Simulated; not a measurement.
A working input for ZnCu2SnSe4 (I-4, 8 atoms in the cell) (DFT, PBE, plane waves, PAW files):

Input:
```yaml
# ZnCu2SnSe4
crystal:
  lattice:
    - [-2.893426, 2.893426, 5.755328]
    - [2.893426, -2.893426, 5.755328]
    - [2.893426, 2.893426, -5.755328]
  atoms:
    - { symbol: Zn, position: [0.750000, 0.250000, 0.500000] }
    - { symbol: Cu, position: [0.250000, 0.750000, 0.500000] }
    - { symbol: Cu, position: [0.000000, 0.000000, 0.000000] }
    - { symbol: Sn, position: [0.500000, 0.500000, 0.000000] }
    - { symbol: Se, position: [0.629750, 0.636530, 0.526240] }
    - { symbol: Se, position: [0.363470, 0.889710, 0.993220] }
    - { symbol: Se, position: [0.110290, 0.103510, 0.473760] }
    - { symbol: Se, position: [0.896490, 0.370250, 0.006780] }
kpoints:
  mp_grid: { grid: [5, 5, 5] }
hamiltonian:
  xc: pbe
  pseudopotentials: { paw: { folder: ./paw }, kind: paw }
scf:
  occupations: { method: cold, width: 0.1 }
output:
  forces: true
  eigenvalues: true
  stress: true
```

The run converged in 16 iterations: free energy E − TS (on the zero of these files) -44473.1737 eV; Fermi level (on the code's own zero) 7.78 eV; pressure -0.33 GPa; largest force (vector length) 0.100 eV/Å. Each of these slips is then made, one at a time:

(1)
```diff
-    - [-2.893426, 2.893426, 5.755328]
-    - [2.893426, -2.893426, 5.755328]
-    - [2.893426, 2.893426, -5.755328]
+    - [-5.467783, 5.467783, 10.875994]
+    - [5.467783, -5.467783, 10.875994]
+    - [5.467783, 5.467783, -10.875994]
```

(2)
```diff
-  occupations: { method: cold, width: 0.1 }
+  occupations: { method: fixed }
```

**Question.** How does each altered input end?

**Answer.** 
(1) Cell lengths in the wrong unit (bohr against Å). The run converged in 27 iterations without an error; against the sound input the free energy goes up by 3.10 eV/atom, the pressure goes from -0.33 to -0.80 GPa and the largest force goes from 0.100 to 0.275 eV/Å.

(2) Fixed (insulator-type) occupations in place of smearing, where PBE leaves a small gap of about 0.05 eV on this mesh. The run converged in 12 iterations, and against the sound input the free energy is nearly the same (within 1 meV/atom), the pressure moves little (-0.33 to -0.32 GPa) and the largest force moves little (0.100 to 0.098 eV/Å).

The starting cell comes from a database of computed structures (which also holds hypothetical and non-ambient phases and stackings), without a prior relaxation at this level. Its lattice was rescaled by a random factor within 2.5 % of one. Spin polarisation is off. The program's pressure includes its estimate of the finite-basis (Pulay) stress. The smearing width of the sound input is larger than this gap, so levels near the Fermi energy are partly filled there, which does not make the compound a metal.

Left out of this page: 2 runs of the series stopped by limits of time or memory; 3 runs of the series outside the window shown, repeating another row's setting, or not comparable.
